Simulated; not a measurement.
Do energy and pressure agree? Two volumes of Sc (P-3m1, 2 atoms in the cell)

```
CELL_PARAMETERS angstrom
      1.65996    -2.87514     0.00000
      1.65996     2.87514     0.00000
      0.00000     0.00000     5.28581
ATOMIC_POSITIONS crystal
  Sc 0.33333 0.66667 0.25946
  Sc 0.66667 0.33333 0.75000
```

Level of theory: PBE (plane waves, PAW).

Settings: basis.ecutwfc = 74.2 Ry; kpoints.mp_grid.grid = 11 11 6; hamiltonian.xc = pbe; hamiltonian.pseudopotentials = {kind: paw} (the program's default PAW files); scf.occupations.method = fermi_dirac; scf.occupations.width = 0.0073 Ry. This cutoff ends a ladder whose last two steps agree within 1 meV/atom.

The second cell is the first with its lattice scaled by 0.98, at the same fractional positions.

The starting cell has typed, rounded lattice constants, without a prior relaxation at this level. Its lattice was rescaled by up to half a per cent. One atom was moved a little off its site on purpose. The program's pressure includes its estimate of the finite-basis (Pulay) stress.

| cell | volume (Å³/atom) | pressure (GPa) | F less the first cell's (meV/atom) |
|---|---|---|---|
| first | 25.2273 | -0.97 | 0.00 |
| second | 23.7437 | 2.40 | ? |

Question: Estimate the energy of the second cell from the pressures, and the bulk modulus between the two volumes.

Answer: With P = −dF/dV, the trapezoid gives ΔF ≈ −(P₁ + P₂)/2 · ΔV = −(0.715 GPa) · (-1.4836 Å³) = 6.62 meV/atom (1 eV/Å³ = 160.22 GPa). The modulus at fixed fractional positions is B = −ΔP/Δln V = 56 GPa, a mean over the interval. P(V) is curved, so the trapezoid lies high by about |ΔV|³·B·(1 + B′)/(12·V̄²) = 0.79 meV/atom for an assumed B′ = 4, which leaves 5.83 meV/atom. The runs gave 5.95 meV/atom, a miss of 0.12 meV/atom. Cases were kept where this miss is small, so the page shows the method and is no test of it.

Left out of this page: 15 runs of the series outside the window shown, repeating another row's setting, or not comparable.

Keys are those of the program.
